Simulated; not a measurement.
A computed series for CaSe: response to strain

Start from CaSe in the rock salt structure (space group Fm-3m, No. 225; a = 5.9579 Å). Axes: x, y, z lie along the cube axes.

Strains are applied to the cell and any free atomic positions relax; under biaxial strain the out-of-plane vector relaxes too.

Method: DFT with PBE, PAW potentials and a 420 eV plane-wave cutoff, no spin-orbit coupling.

Candidates:
(a) biaxial strain −1.50 %, plane normal [001], relaxed out of plane
(b) biaxial strain −3.00 %, plane normal [001], relaxed out of plane
(c) biaxial strain −0.50 %, plane normal [001], relaxed out of plane
(d) biaxial strain −2.50 %, plane normal [001], relaxed out of plane
(e) biaxial strain +0.50 %, plane normal [001], relaxed out of plane

Before the change:

The band gap is 2.08 eV.

### Question
Order them by band gap, highest first.

### Answer
(e) biaxial strain +0.50 %, plane normal [001], relaxed out of plane (2.10 eV), (c) biaxial strain −0.50 %, plane normal [001], relaxed out of plane (2.06 eV), (a) biaxial strain −1.50 %, plane normal [001], relaxed out of plane (2.02 eV), (d) biaxial strain −2.50 %, plane normal [001], relaxed out of plane (1.98 eV), (b) biaxial strain −3.00 %, plane normal [001], relaxed out of plane (1.95 eV)

No phonon test of stability was made.
